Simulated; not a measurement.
(MgO)3/(TiN)3 rock salt (001) superlattice on MgO

A (001) superlattice of 3 layers of MgO and 3 of TiN (both in the rock salt type), in-plane lattice that of MgO; the cell holds Mg3O3Ti3N3.

The numbers are results of PBE (plane waves to 420 eV, PAW), not measurements. Spin–orbit coupling is left out; the runs are not spin-polarised. Its k-point mesh 12×12×3, Fermi–Dirac width 0.05 eV.

```
Item                      Result
-----------------------  -------
period                   12.89 Å
in-plane lattice vector  3.008 Å
```

```
CELL_PARAMETERS angstrom
      3.00776     0.00000     0.00000
      0.00000     3.00776     0.00000
      0.00000     0.00000    12.88927
ATOMIC_POSITIONS crystal
  Mg 0.00000 0.00000 0.00146
  O  0.50000 0.50000 0.00159
  Mg 0.50000 0.50000 0.16667
  O  0.00000 0.00000 0.16667
  Mg 0.00000 0.00000 0.33188
  O  0.50000 0.50000 0.33174
  Ti 0.50000 0.50000 0.50927
  N  0.00000 0.00000 0.49919
  Ti 0.00000 0.00000 0.66667
  N  0.50000 0.50000 0.66667
  Ti 0.50000 0.50000 0.82407
  N  0.00000 0.00000 0.83414
```
